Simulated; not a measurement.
Base system: MoSi$_{2}$ (space group I4/mmm, No. 139; a = 3.217 Å, c = 7.875 Å; relaxed with 0.1 eV smearing). Axes: x, y, z lie along a, b, c of the conventional cell.

Level of theory: PBE (PAW, no SOC).

For the base:

The pressure is 0.0 GPa and the shortest interatomic distance comes out as 2.597 Å. The band gap is zero.

Perturbation: a pure shear with ε_xz = ε_zx = 0.0143, atoms relaxed at fixed cell.

Question: What does the calculation give for the energy relative to the base after the change?

Answer: The energy goes up by 6.7 meV/atom.

Question: What happens to the pressure?

Answer: The pressure (mean of the normal stresses, compression positive) goes from zero to 0.2 GPa.

Question: Predict the new shortest interatomic distance.

Answer: The shortest interatomic distance is still 2.597 Å.

Question: Predict the new band gap.

Answer: The band gap stays zero.

The cells carry an imposed strain or load. Stability against distortions was not tested. All final runs are without spin polarisation.
